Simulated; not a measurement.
Worked example: self-consistent single point of MgSe (Imm2, 2 atoms in the cell) in the unnamed code.

Level of theory: LDA (PW92), default PAW files made with PBE (plane waves; the unnamed code).

The change in words: 1 x 1 x 1 supercell, one Se atom moved by 0.02 angstrom along z. Reference geometry:
```xyz
2
Lattice="0.0000 2.9541 2.9541 2.9541 0.0000 2.9541 2.9541 2.9541 0.0000" Properties=species:S:1:pos:R:3 pbc="T T T"
Mg     0.0000     0.0000     0.0000
Se     1.4770     1.4770     1.4770
```

Reference input (self-consistent single point, DFT, LDA (PW92), plane waves, default PAW files made with PBE): basis.ecutwfc = 420 eV; kpoints.mp_grid.grid = 7 7 7; hamiltonian.xc = lda; hamiltonian.pseudopotentials = {kind: paw} (the program's default PAW files); scf.occupations.method = fermi_dirac; scf.occupations.width = 0.05 eV. This run's input differs from it in these lines:

Unnamed-code input:
```diff
@@ -8,3 +8,3 @@
     - { symbol: Mg, position_ang: [0.00000000, 0.00000000, 0.00000000] }
-    - { symbol: Se, position_ang: [1.47704250, 1.47704250, 1.47704250] }
+    - { symbol: Se, position_ang: [1.47704250, 1.47704250, 1.49704166] }
 basis:
```

The program printed (abridged):

```
SCF iter   1: F=—  HF=-7287.337983 eV  |F-HF|=—  |Δ(HF+E_count)|=         —  Δρ=5.26e-3  dr2=5.85e-3  ethr=1.77e-3  ⟨swp⟩=6.0  Hψ=5320  notcnv=0
all-band conjugate gradients solve this SCF's bands
preconditioner: auto → none
SCF iter   2: F=—  HF=-7287.333571 eV  |F-HF|=—  |Δ(HF+E_count)|=   4.41e-3  Δρ=2.17e-3  dr2=1.11e-3  ethr=2.25e-5  ⟨swp⟩=2.0  Hψ=2642  notcnv=0
SCF iter   3: F=—  HF=-7287.333152 eV  |F-HF|=—  |Δ(HF+E_count)|=   4.19e-4  Δρ=3.53e-4  dr2=3.43e-5  ethr=4.25e-6  ⟨swp⟩=2.0  Hψ=1664  notcnv=0
SCF iter   4: F=—  HF=-7287.333143 eV  |F-HF|=—  |Δ(HF+E_count)|=   8.94e-6  Δρ=8.20e-5  dr2=7.48e-6  ethr=1.32e-7  ⟨swp⟩=2.0  Hψ=1856  notcnv=0
iter 5 did not close the SCF: its close was put off for the readings that it lacked (scf_convergence_deferred on its scf_iter line)
SCF iter   5: F=-7287.333138 eV  HF=-7287.333138 eV  |F-HF|=3.58e-8  |Δ(HF+E_count)|=   4.19e-6  Δρ=1.43e-5  dr2=8.24e-8  ethr=2.88e-8  ⟨swp⟩=2.0  Hψ=1856  notcnv=0
SCF iter   6: F=-7287.333138 eV  HF=-7287.333138 eV  |F-HF|=5.42e-9  |Δ(HF+E_count)|=   1.77e-8  Δρ=3.09e-6  dr2=2.34e-9  ethr=3.17e-10  ⟨swp⟩=2.5  Hψ=3997  notcnv=0
SCF 1 converged in 6 iterations: F = -7287.333138 eV  dr2 = 2.34e-9
Free energy (F): -7287.333138 eV
Internal energy: -7287.333138 eV  (E = F + TS)
E sigma→0 (E₀):  -7287.333138 eV
Fermi energy:    5.384766 eV
--- Forces (eV/Å), atoms counted from 1 ---
  atom   1  Mg     0.00000000     0.00000000     0.10032424
  atom   2  Se    -0.00000000     0.00000000    -0.10031706
--- Stress (GPa, compression-positive) ---
       -0.899209      -0.350065       0.000000
       -0.350065      -0.899209       0.000000
        0.000000       0.000000      -0.909887
  P = ⅓ Tr σ = -0.9028 GPa (-9.028 kbar)
  The stress holds the Pulay correction. Without it, at fixed plane waves, as pw.x and ABINIT print it: P = -0.9183 GPa
```

The run converged in 6 iterations. Against the reference run the free energy stays essentially unchanged (within 1 meV/atom), the pressure moves little (-0.91 to -0.90 GPa), the largest force goes from 0.000 to 0.100 eV/Å and the gap on the mesh goes from 2.465 to 2.440 eV.

The starting cell comes from a database of computed structures (which also holds hypothetical and non-ambient phases and stackings), without a prior relaxation at this level. Its lattice was rescaled by up to half a per cent. For this run, on top of that: 1 x 1 x 1 supercell, one Se atom moved by 0.02 angstrom along z. The unnamed code's pressure includes its estimate of the finite-basis (Pulay) stress.
